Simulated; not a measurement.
A 216-atom cell of Li on the C site in diamond, charge −2, off equilibrium (a step of a relaxation). These are PBE, PAW (plane waves to 420 eV) values and carry that method's errors. Γ-point k-points, spin-polarised from a moment of 1 μB. The relaxation began from the geometry relaxed at the charge before, with small random moves.

```
216
Lattice="10.715 0.000 0.000 0.000 10.715 0.000 0.000 0.000 10.715" Properties=species:S:1:pos:R:3 pbc="T T T"
Li     0.013     0.009    -0.001
C      0.023     1.800     1.786
C      1.009     1.031     0.988
C      0.892     2.699     2.693
C      1.789     0.025     1.778
C      1.806     1.812     0.020
C      2.697     0.891     2.691
C      2.708     2.707     0.886
C      0.001     0.000     3.560
C      0.002     1.784     5.355
C      0.894     0.892     4.460
C      0.894     2.678     6.249
C      1.785     0.000     5.355
C      1.790     1.788     3.574
C      2.679     0.892     6.249
C      2.680     2.679     4.465
C      0.001    -0.001     7.151
C     -0.021     1.800     8.926
C      0.886     0.887     8.048
C      0.892     2.683     9.824
C      1.787    -0.022     8.933
C      1.781     1.780     7.148
C      2.676     0.892     9.826
C      2.677     2.676     8.037
C      0.001     3.574    -0.001
C      0.002     5.358     1.784
C      0.895     4.469     0.892
C      0.894     6.250     2.678
C      1.793     3.582     1.787
C      1.788     5.358    -0.002
C      2.682     4.469     2.679
C      2.682     6.250     0.891
C      0.004     3.581     3.579
C      0.001     5.357     5.356
C      0.894     4.468     4.468
C      0.894     6.246     6.244
C      1.787     3.571     5.357
C      1.788     5.359     3.571
C      2.680     4.463     6.249
C      2.679     6.252     4.462
C     -0.002     3.582     7.132
C      0.001     5.357     8.926
C      0.894     4.466     8.031
C      0.895     6.248     9.819
C      1.785     3.572     8.930
C      1.788     5.356     7.139
C      2.683     4.468     9.819
C      2.682     6.246     8.032
C      0.001     7.141    -0.003
C     -0.023     8.918     1.780
C      0.893     8.034     0.887
C      0.887     9.828     2.660
C      1.784     7.144     1.781
C      1.802     8.904    -0.024
C      2.676     8.039     2.673
C      2.673     9.825     0.884
C     -0.002     7.133     3.579
C      0.001     8.931     5.355
C      0.893     8.037     4.461
C      0.893     9.822     6.250
C      1.787     7.144     5.353
C      1.781     8.935     3.561
C      2.680     8.036     6.246
C      2.679     9.823     4.461
C      0.003     7.134     7.133
C      0.021     8.915     8.929
C      0.891     8.015     8.019
C      1.005     9.687     9.731
C      1.792     7.133     8.925
C      1.788     8.926     7.138
C      2.704     8.008     9.826
C      2.694     9.824     8.022
C      3.569     0.001    -0.002
C      3.580     1.792     1.786
C      4.466     0.894     0.892
C      4.469     2.680     2.679
C      5.358     0.000     1.783
C      5.358     1.786    -0.002
C      6.252     0.892     2.677
C      6.251     2.681     0.891
C      3.580     0.003     3.577
C      3.572     1.786     5.357
C      4.469     0.892     4.467
C      4.465     2.678     6.249
C      5.358     0.000     5.355
C      5.360     1.786     3.571
C      6.248     0.892     6.244
C      6.253     2.678     4.462
C      3.581    -0.003     7.134
C      3.571     1.782     8.931
C      4.466     0.893     8.033
C      4.467     2.681     9.819
C      5.358     0.000     8.927
C      5.357     1.786     7.140
C      6.251     0.893     9.820
C      6.249     2.679     8.033
C      3.588     3.587     0.000
C      3.574     5.360     1.785
C      4.473     4.471     0.890
C      4.465     6.252     2.677
C      5.361     3.573     1.786
C      5.359     5.358    -0.002
C      6.253     4.463     2.678
C      6.245     6.244     0.890
C      3.574     3.572     3.571
C      3.573     5.357     5.355
C      4.466     4.465     4.463
C      4.466     6.250     6.248
C      5.359     3.571     5.355
C      5.359     5.357     3.570
C      6.252     4.464     6.248
C      6.252     6.250     4.463
C      3.571     3.570     7.142
C      3.575     5.356     8.926
C      4.465     4.463     8.034
C      4.472     6.245     9.821
C      5.358     3.573     8.926
C      5.359     5.357     7.141
C      6.246     4.471     9.820
C      6.252     6.251     8.034
C      3.586     7.130    -0.004
C      3.568     8.933     1.779
C      4.467     8.035     0.890
C      4.465     9.823     2.677
C      5.357     7.142     1.785
C      5.359     8.929    -0.002
C      6.248     8.035     2.678
C      6.251     9.822     0.890
C      3.571     7.146     3.568
C      3.572     8.929     5.354
C      4.464     8.037     4.462
C      4.469     9.823     6.244
C      5.359     7.144     5.355
C      5.357     8.929     3.570
C      6.253     8.037     6.249
C      6.247     9.823     4.467
C      3.573     7.143     7.140
C      3.577     8.924     8.926
C      4.468     8.035     8.033
C      4.466     9.821     9.820
C      5.360     7.143     8.926
C      5.360     8.928     7.141
C      6.250     8.034     9.820
C      6.251     9.822     8.033
C      7.147    -0.001    -0.002
C      7.148     1.782     1.779
C      8.041     0.890     0.884
C      8.040     2.676     2.673
C      8.928    -0.024     1.775
C      8.913     1.806    -0.021
C      9.830     0.886     2.661
C      9.823     2.683     0.888
C      7.136    -0.004     3.577
C      7.145     1.786     5.353
C      8.038     0.892     4.461
C      8.038     2.679     6.246
C      8.932     0.000     5.355
C      8.936     1.780     3.562
C      9.823     0.892     6.250
C      9.824     2.677     4.461
C      7.137     0.003     7.133
C      7.139     1.790     8.926
C      8.022     0.889     8.022
C      8.013     2.705     9.827
C      8.928     0.021     8.935
C      8.929     1.788     7.139
C      9.713     1.023     9.726
C      9.828     2.698     8.018
C      7.131     3.587    -0.004
C      7.143     5.356     1.786
C      8.034     4.467     0.891
C      8.036     6.246     2.678
C      8.932     3.572     1.782
C      8.929     5.357    -0.002
C      9.823     4.466     2.679
C      9.822     6.248     0.891
C      7.146     3.569     3.568
C      7.145     5.357     5.355
C      8.038     4.462     4.462
C      8.038     6.251     6.249
C      8.930     3.570     5.353
C      8.929     5.356     3.571
C      9.824     4.468     6.243
C      9.824     6.245     4.468
C      7.145     3.571     7.141
C      7.143     5.359     8.925
C      8.036     4.468     8.033
C      8.035     6.248     9.819
C      8.926     3.579     8.925
C      8.930     5.358     7.140
C      9.822     4.467     9.819
C      9.823     6.249     8.033
C      7.131     7.129     0.000
C      7.138     8.925     1.784
C      8.012     8.010     0.883
C      8.021     9.825     2.689
C      8.926     7.134     1.786
C      8.913     8.907     0.017
C      9.828     8.014     2.692
C      9.708     9.694     0.976
C      7.144     7.143     3.570
C      7.145     8.929     5.357
C      8.037     8.036     4.464
C      8.038     9.823     6.250
C      8.930     7.143     5.357
C      8.929     8.926     3.571
C      9.824     8.037     6.250
C      9.823     9.822     4.459
C      7.146     7.145     7.142
C      7.148     8.932     8.930
C      8.040     8.038     8.037
C      8.042     9.822     9.824
C      8.932     7.143     8.930
C      8.935     8.933     7.149
C      9.822     8.033     9.822
C      9.829     9.825     8.049
```

Question: Which atoms (counted from 1) feel the largest forces, and how much energy is released by the end of this relaxation?

Answer: 
| atom | Fx | Fy | Fz | size (eV/Å) |
|---|---|---|---|---|
| C167 | -0.44 | -0.15 | 0.18 | 0.50 |
| C3 | 0.37 | -0.24 | -0.11 | 0.45 |
| C68 | 0.31 | 0.26 | -0.09 | 0.41 |
| C200 | -0.18 | 0.14 | 0.07 | 0.24 |
Relaxation lowers the energy by 0.017 eV.
